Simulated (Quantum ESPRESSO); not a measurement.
**Input and output of a self-consistent single point for Sr3Ca (Pm-3m, 4 atoms in the cell) (Quantum ESPRESSO)**

Method of the run: PBEsol, PseudoDojo standard norm-conserving (PBESOL) pseudopotentials (plane waves; Quantum ESPRESSO).

This input was run:

```fortran
&CONTROL
    calculation = 'scf',
    prefix = 'run',
    outdir = './tmp',
    pseudo_dir = './',
    tprnfor = .true.,
    tstress = .true.,
/
&SYSTEM
    ibrav = 1,
    A = 5.9887500000,
    nat = 4,
    ntyp = 2,
    ecutwfc = 70,
    occupations = 'smearing',
    smearing = 'gauss',
    degauss = 0.0099958,
/
&ELECTRONS
    conv_thr = 1.0d-9,
    mixing_beta = 0.5,
/
ATOMIC_SPECIES
Sr    87.6200  Sr.upf
Ca    40.0780  Ca.upf
ATOMIC_POSITIONS {crystal}
Sr    0.0000000000    0.5000000000    0.5000000000
Sr    0.5000000000    0.0000000000    0.5000000000
Sr    0.5000000000    0.5000000000    0.0000000000
Ca    0.0000000000    0.0000000000    0.0000000000
K_POINTS {automatic}
4 4 4  0 0 0
```

Output (repeated stretches shortened):

```
     G-vector sticks info
     --------------------
     sticks:   dense  smooth     PW     G-vecs:    dense   smooth      PW
     Sum        2861    2861    793               114617   114617   16879

     bravais-lattice index     =            1
     lattice parameter (alat)  =      11.3171  a.u.
     unit-cell volume          =    1449.4564 (a.u.)^3
     number of atoms/cell      =            4
     number of atomic types    =            2
     number of electrons       =        40.00
     number of Kohn-Sham states=           24
     kinetic-energy cutoff     =      70.0000  Ry
     charge density cutoff     =     280.0000  Ry
     scf convergence threshold =      1.0E-09
     mixing beta               =       0.5000
     number of iterations used =            8  plain     mixing
     Exchange-correlation= PBESOL
                           (   1   4  10   8   0   0   0)

     crystal axes: (cart. coord. in units of alat)
               a(1) = (   1.000000   0.000000   0.000000 )
               a(2) = (   0.000000   1.000000   0.000000 )
               a(3) = (   0.000000   0.000000   1.000000 )

     reciprocal axes: (cart. coord. in units 2 pi/alat)
               b(1) = (  1.000000  0.000000  0.000000 )
               b(2) = (  0.000000  1.000000  0.000000 )
               b(3) = (  0.000000  0.000000  1.000000 )

     ./Sr.upf
     Pseudo is Norm-conserving + core correction, Zval = 10.0
     Using radial grid of 1834 points,  6 beta functions with:

     ./Ca.upf
     Pseudo is Norm-conserving + core correction, Zval = 10.0
     Using radial grid of 1746 points,  6 beta functions with:

     atomic species   valence    mass     pseudopotential
     Sr               10.00    87.62000     Sr( 1.00)
     Ca               10.00    40.07800     Ca( 1.00)

     48 Sym. Ops., with inversion, found

   Cartesian axes

     site n.     atom                  positions (alat units)
         1        Sr     tau(   1) = (   0.0000000   0.5000000   0.5000000  )
         2        Sr     tau(   2) = (   0.5000000   0.0000000   0.5000000  )
         3        Sr     tau(   3) = (   0.5000000   0.5000000   0.0000000  )
         4        Ca     tau(   4) = (   0.0000000   0.0000000   0.0000000  )

     number of k points=    10  Gaussian smearing, width (Ry)=  0.0100
                       cart. coord. in units 2pi/alat
        k(    1) = (   0.0000000   0.0000000   0.0000000), wk =   0.0312500
        k(    2) = (   0.0000000   0.0000000   0.2500000), wk =   0.1875000
        k(    3) = (   0.0000000   0.0000000  -0.5000000), wk =   0.0937500
   [... 7 lines left out ...]

     Dense  grid:   114617 G-vectors     FFT dimensions: (  64,  64,  64)

     Initial potential from superposition of free atoms

     starting charge      39.9720, renormalised to      40.0000

     Self-consistent Calculation

     iteration #  1     ecut=    70.00 Ry     beta= 0.50
     Davidson diagonalization with overlap
     ethr =  1.00E-02,  avg # of iterations =  5.8

     Threshold (ethr) on eigenvalues was too large:
     Diagonalizing with lowered threshold

     Davidson diagonalization with overlap
     ethr =  1.36E-05,  avg # of iterations = 11.9

     total energy              =    -282.47956478 Ry
     estimated scf accuracy    <       0.00456717 Ry

     iteration #  2     ecut=    70.00 Ry     beta= 0.50
     Davidson diagonalization with overlap
     ethr =  1.14E-05,  avg # of iterations =  1.8

     total energy              =    -282.48008237 Ry
     estimated scf accuracy    <       0.00105976 Ry

     iteration #  3     ecut=    70.00 Ry     beta= 0.50
     Davidson diagonalization with overlap
     ethr =  2.65E-06,  avg # of iterations =  2.9

     total energy              =    -282.48016061 Ry
     estimated scf accuracy    <       0.00005146 Ry

   [... 5 blocks of this kind left out ...]

     iteration #  9     ecut=    70.00 Ry     beta= 0.50
     Davidson diagonalization with overlap
     ethr =  2.79E-11,  avg # of iterations =  5.6

     total energy              =    -282.48017848 Ry
     estimated scf accuracy    <          2.1E-09 Ry

     iteration # 10     ecut=    70.00 Ry     beta= 0.50
     Davidson diagonalization with overlap
     ethr =  5.26E-12,  avg # of iterations =  5.3

     End of self-consistent calculation

          k = 0.0000 0.0000 0.0000 ( 14363 PWs)   bands (ev):

   -37.5591 -31.7349 -31.7193 -31.7193 -18.5996 -18.5996 -18.5996 -13.7948
   -13.7948 -13.7948 -13.7021 -13.7021 -13.7021 -13.6523 -13.6523 -13.6523
     1.0917   4.0471   4.2887   4.2887   5.1910   5.1910   5.7118   5.7119

          k = 0.0000 0.0000 0.2500 ( 14330 PWs)   bands (ev):

   -37.5591 -31.7329 -31.7213 -31.7193 -18.5997 -18.5996 -18.5996 -13.7835
   -13.7835 -13.7755 -13.7061 -13.7061 -13.7031 -13.6748 -13.6599 -13.6599
     1.4181   3.5196   4.3954   4.5748   5.2234   5.2235   5.6136   5.6138

   [... 8 blocks of this kind left out ...]

     the Fermi energy is     4.7310 ev

!    total energy              =    -282.48017848 Ry
     estimated scf accuracy    <          1.2E-11 Ry
     smearing contrib. (-TS)   =      -0.00379780 Ry
     internal energy E=F+TS    =    -282.47638069 Ry

     The total energy is F=E-TS. E is the sum of the following terms:
     one-electron contribution =    -119.43510579 Ry
     hartree contribution      =      62.83651848 Ry
     xc contribution           =     -63.82697978 Ry
     ewald contribution        =    -162.05081359 Ry

     convergence has been achieved in  10 iterations

     Forces acting on atoms (cartesian axes, Ry/au):

     atom    1 type  1   force =     0.00000000    0.00000000    0.00000000
   [... zero for the other atoms too ...]

     Total force =     0.000000     Total SCF correction =     0.000000

          total   stress  (Ry/bohr**3)                   (kbar)     P=      -10.26
  -0.00006975   0.00000000   0.00000000          -10.26        0.00        0.00
   0.00000000  -0.00006975   0.00000000            0.00      -10.26        0.00
   0.00000000   0.00000000  -0.00006975            0.00        0.00      -10.26

   JOB DONE.
```

The run converged in 10 iterations.

The starting cell comes from a database of computed structures (which also holds hypothetical and non-ambient phases and stackings), without a prior relaxation at this level.

Cost on one core of a shared machine: roughly 80 s.
